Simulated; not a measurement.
We look at the formation energy of SnC8 (P6/mmm) from the elements. Reaction: Sn (white tin) + 8 C (graphite) → SnC8 (P6/mmm). Negative: the products are lower in energy. The value is per atom of the solid.

SnC8 (P6/mmm), 9 atoms in the cell; this is a structure built by hand that this text hasn't matched to a measured one, k-point mesh 8×8×8 on the run's own vectors.
```
SnC8
1.0
   -6.10098     0.00000     0.00000
    0.00000     2.46338     4.26670
    0.00000     2.46338    -4.26670
C Sn
8 1
Direct
  0.00000   0.99883   0.00117
  0.00000   0.16498   0.83502
  0.00000   0.49730   0.00117
  0.00000   0.66447   0.83399
  0.00000   0.99883   0.50270
  0.00000   0.16601   0.33553
  0.00000   0.49832   0.50168
  0.00000   0.66447   0.33553
  0.50000   0.83164   0.16836
```

Sn (white tin, I4₁/amd), 2 atoms in the cell, k-point mesh 22×22×22 on the run's own vectors. Conventional cell: a = b = 5.8626 Å, c = 3.1683 Å, α = β = γ = 90.00°.

C (graphite, P6₃/mmc), 4 atoms in the cell, k-point mesh 18×18×6 on the run's own vectors. Conventional cell: a = 2.465 Å, b = 2.465 Å, c = 6.742 Å, α = 90.00°, β = 90.00°, γ = 120.00°.

Plane-wave PAW calculations with the program, its default PAW set, cutoff 420 eV, 500 eV for r2SCAN. The structures are at rest with PBE+D3(BJ); other levels are single points on them. Neutral cells; Fermi-Dirac smearing of at most 0.10 eV in the solids, energies taken to zero width. The lattices are those relaxed with PBE+D3(BJ), so at other levels the solids can be strained, which adds to the spread. A dispersion term (D3(BJ), or D4 for r2SCAN) was computed beside these levels and is taken off wherever the name lacks it. Static lattices, no vibrational contributions. No structure search was made; lower ones may exist. No starting magnetic moments were set, so a lower magnetic state of SnC8, whose Sn atoms lie far apart, isn't ruled out. The runs are scalar-relativistic, without spin-orbit coupling.

Question: What value does r2SCAN+D4 give?

Answer: 0.31 eV/atom, for Sn (white tin) + 8 C (graphite) → SnC8 (P6/mmm).

Question: List the value at the remaining levels and say how far they part.

Answer: 
```tsv
Method	value (eV/atom)	less r2SCAN+D4
PBE	0.27	-0.04
PBE+D3(BJ)	0.28	-0.03
```

The levels shown span 0.04 eV/atom, from PBE (0.27) to r2SCAN+D4 (0.31).
